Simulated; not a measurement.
# A computed series for HgSe: thickness series

Base system: HgSe in the zinc blende structure (space group F-43m, No. 216).

```yaml
crystal:
  lattice:
    - [0.00000, 3.12999, 3.12999]
    - [3.12999, 0.00000, 3.12999]
    - [3.12999, 3.12999, 0.00000]
  atoms:
    - { symbol: Se, position: [0.75000, 0.75000, 0.75000] }
    - { symbol: Hg, position: [0.00000, 0.00000, 0.00000] }
```

Cartesian axes are those of the cell as printed.

Free-standing slabs (2 atom(s) a layer) normal to [110] with 15 Å of vacuum; in-plane cell held at bulk.

All numbers come from PBE (plane waves to 420 eV, PAW, no SOC).

Notes on the quantities. excess energy per area of both faces: slab less bulk energy over the cell's area: twice a surface energy; uncertain by up to 0.08 J/m²; layer's space group: with vacuum.

```csv
case,band gap,excess energy per area of both faces,gap character,layer's space group
base,zero,–,–,–
1 layer,1.45 eV,–,"indirect, U → Γ",Pmm2 (No. 25)
2 layers,1.11 eV,0.18 J/m²,direct at Γ,Pmn2_1 (No. 31)
3 layers,0.67 eV,0.32 J/m²,direct at Γ,Pmm2 (No. 25)
4 layers,0.59 eV,0.23 J/m²,direct at Γ,Pmn2_1 (No. 31)
5 layers,0.32 eV,0.28 J/m²,direct at Γ,Pmm2 (No. 25)
6 layers,0.27 eV,0.3 J/m²,direct at Γ,Pmn2_1 (No. 31)
7 layers,0.14 eV,0.3 J/m²,direct at Γ,Pmm2 (No. 25)
```

The excess energy carries the mismatch between the slab's and the bulk's meshes. With Hg present, leaving out spin-orbit coupling can change the band edges. Stability against distortions was not tested. All final runs are without spin polarisation. A zero or small gap of HgSe can be the functional's error rather than a property of the material. Labels are those of the standard path for the cell's own space group.

The program is an electronic-structure code.
